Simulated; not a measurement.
## Ir, response to strain

Base system: Ir in the fcc (Cu type) structure (space group Fm-3m, No. 225; a = 3.812 Å; relaxed with 0.1 eV smearing). Axes: x, y, z lie along the cube axes.

Strains are applied to the cell and any free atomic positions relax.

All numbers come from LDA, PAW, 420 eV (no spin-orbit coupling).

Candidates:
(a) tensor shear ε_xy = +1.71 %
(b) tensor shear ε_xy = +1.14 %
(c) tensor shear ε_xy = +0.29 %
(d) tensor shear ε_xy = +0.57 %

Notes on the quantities. energy relative to the base: free energy F.

### Question
About how much energy per atom does each strain cost relative to the base? List them lowest first.

### Answer
(c) tensor shear ε_xy = +0.29 % (+0.4 meV/atom), (d) tensor shear ε_xy = +0.57 % (+1.6 meV/atom), (b) tensor shear ε_xy = +1.14 % (+6.5 meV/atom), (a) tensor shear ε_xy = +1.71 % (+15 meV/atom)

Stability against distortions was not tested. All final runs are without spin polarisation.
